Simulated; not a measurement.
Consider CdO in the rock salt structure (space group Fm-3m, No. 225; a = 4.6902 Å).

The other end (x = 1) is FeO in the rock salt structure (space group Fm-3m, No. 225; ferromagnetic): 9.57 Å³/atom, gap zero.

Computed with Kohn–Sham DFT with the PBEsol functional, run with PAW and 420 eV plane waves, no SOC.

Before the change:

```
Property                     Value
--------------  ------------------
Magnetic state  not spin-polarised
```

It is then changed as follows: Fe replaces 33.3 % of the Cd, ordered in a cell of 6 atoms (starting symmetry P-3m1) and fully relaxed.

Starting cell:

```
Cd2FeO3
1.0
   -2.27582     0.00000    -2.27582
    2.27582    -2.27582     0.00000
   -4.55163    -4.55163     4.55163
O Cd Fe
3 2 1
Direct
  0.00000   0.00000   0.00000
  0.33333   0.66667   0.66667
  0.66667   0.33333   0.33333
  0.66667   0.33333   0.83333
  0.00000   0.00000   0.50000
  0.33333   0.66667   0.16667
```

Task: What does the calculation give for the magnetic state after the change?

Result: The magnetic state goes from not spin-polarised to ferromagnetic.

Task: Estimate the effect on the mean first-shell distances.

Result: The mean first-shell distances amounts to Cd–O 2.344 Å (end compound 2.345 Å), Fe–O 2.159 Å (end compound 2.123 Å).

These are small ordered cells, not random alloys; other orderings at the same x differ. Stability against distortions was not tested. No Hubbard U is applied and the magnetic state is the run's own (Cd2FeO3 ferromagnetic; FeO ferromagnetic); other magnetic orders, which need larger cells, were not tried and can change the gap. Spin-polarised in the final run: Cd2FeO3 and FeO; the other runs are not. In its common phase, real FeO is an antiferromagnetic insulator at low temperature. The zero or small gap of CdO can change with the level of theory.
